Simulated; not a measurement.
NaOH, pressure series

Take NaOH (space group Cmcm, No. 63; a = 3.4043 Å, b = 10.8864 Å, c = 3.3706 Å; a cell from a computed database, its experimental status unchecked; layered, stacked along the Cartesian y axis) as the base.

Cell and atoms are relaxed at each pressure.

Computed with PBEsol, PAW, 420 eV (without spin-orbit coupling).

Notes on the quantities. band gap: an upper bound: an edge found on the path is not a true extremum; the base alone.

| change | band gap | density |
|---|---|---|
| base | 2.99 eV | 2.13 g/cm³ |
| pressure −1 GPa | 2.82 eV | 2.02 g/cm³ |
| pressure 0.3 GPa | 3.03 eV | 2.15 g/cm³ |
| pressure 0.7 GPa | 3.08 eV | 2.18 g/cm³ |
| pressure 1.5 GPa | 3.16 eV | 2.23 g/cm³ |
| pressure 3 GPa | 3.30 eV | 2.31 g/cm³ |
| pressure 5 GPa | 3.46 eV | 2.41 g/cm³ |
| pressure 10 GPa | 3.80 eV | 2.60 g/cm³ |

Load acts through the strain it causes; cell and atoms are relaxed under it. Stability against distortions was not tested. No other phases were tried under pressure. No dispersion term is included in the PBEsol runs.
